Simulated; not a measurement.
Functionals compared on H on the 1x1 (100) surface of rock-salt ZrC (cut with top plane C + Zr), one in a 2x2 cell, started at the site 'bridge C-Zr (span 2.4 Å)', in the program (plane waves, PAW). The structure was relaxed with PBE; the other rows are single points on it, each with its references at the same level. Cutoff 420 eV (500 eV for r2SCAN).

Host crystal: rock-salt ZrC, a metal or without a clear band gap (PBE).

Slab: 33 atoms, 7.0 Å thick at the start under the adsorbate (thin: gaps and levels are the slab's own); k 4x4x1, smearing 0.1 eV, dipole-corrected; 16 atoms held, the rest relaxed; held to the start's symmetry, so lower structures may exist; no spin, no spin-orbit, no U, no dispersion correction. At the end it is bonded to C. In PBE it is, or lies within 0.03 eV of, the lowest of the starts that converged. These notes are the PBE run's. Adsorption energies are against ½ H2(g). A negative adsorption energy means that the adsorbate is more stable on the surface than in its reference.

| functional | adsorption energy (eV) | work function of the top face (eV) | change of the work function (eV) | rough cost of the single point |
|---|---|---|---|---|
| PBE | -0.56 | 3.35 | -0.58 | – |
| RPBE | -0.41 | 3.19 | -0.58 | very roughly 110 core-seconds |
| r2SCAN | -0.60 | 3.30 | -0.69 | around 4 core-minutes (rough) |

The program is a first-principles code.
